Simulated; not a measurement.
We consider Hf3N4 (I-43d, No. 220), described by LDA (plane waves, PAW).

Run with plane-wave cutoff 520 eV, 8×8×8 k mesh, scalar-relativistic PAW data made under PBE.

Cell (relaxed at this level):

```
CELL_PARAMETERS angstrom
     -3.29819     3.29819     3.29819
      3.29819    -3.29819     3.29819
      3.29819     3.29819    -3.29819
ATOMIC_POSITIONS crystal
  Hf 0.25000 0.62500 0.37500
  Hf 0.37500 0.25000 0.62500
  Hf 0.75000 0.87500 0.12500
  Hf 0.12500 0.75000 0.87500
  Hf 0.62500 0.37500 0.25000
  Hf 0.87500 0.12500 0.75000
  N  0.14119 0.14119 0.14119
  N  0.85881 0.50000 0.00000
  N  0.50000 0.00000 0.35881
  N  0.00000 0.85881 0.50000
  N  0.35881 0.50000 0.00000
  N  0.64119 0.64119 0.64119
  N  0.00000 0.35881 0.50000
  N  0.50000 0.00000 0.85881
```

Task: Estimate the Voigt–Reuss–Hill bulk modulus, polycrystal shear modulus (Hill average), Young modulus and Poisson ratio that the calculation returns.

Result: 
Voigt–Reuss–Hill bulk modulus: 276 GPa
polycrystal shear modulus (Hill average): 162 GPa
Young modulus: 406 GPa
Poisson ratio: 0.255

Note: the relaxation could not lower the start's symmetry, so the cell can be a saddle point above a distorted one.

Elastic constants are with the ions relaxed.

Spin–orbit coupling is not included.

Computed values are for the static lattice.

The result took about 100 core-minutes (a rough figure).
